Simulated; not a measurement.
The parent structure is TiB2 (space group P6/mmm, No. 191).

```yaml
crystal:
  lattice:
    - [2.99392, 0.00000, 0.00000]
    - [-1.49696, 2.59281, 0.00000]
    - [0.00000, 0.00000, 3.15953]
  atoms:
    - { symbol: Ti, position: [0.00000, 0.00000, 0.00000] }
    - { symbol: B, position: [0.66667, 0.33333, 0.50000] }
    - { symbol: B, position: [0.33333, 0.66667, 0.50000] }
```

Cartesian axes are those of the cell as printed.

Calculations: DFT with LDA, PAW potentials and a 420 eV plane-wave cutoff, no SOC.

The change: the cell is scaled by 1.0200 in all directions, atoms relaxed at fixed cell.

Question: Predict the stress tensor and what it implies for the stiffness.

Answer: Stress of the strained cell less that of the base (GPa, compression positive):
```
  -15.9     0.0     0.0
    0.0   -15.9     0.0
    0.0     0.0   -12.9
```

Then B = −ΔP/(ΔV/V₀) with ΔV/V₀ = 0.0612 gives secant stiffness values (nonlinear terms included at this strain): B (at held cell shape, above the free-shape value) ≈ 244 GPa.

As a check, the harmonic strain energy −½ V₀ Δσ:ε is 23 meV/atom; the computed energy rise is 24 meV/atom.

A case with no gap was solved on a k-mesh chosen for an insulator, which is coarse for it. No phonon test of stability was made. The final runs are not spin-polarised.
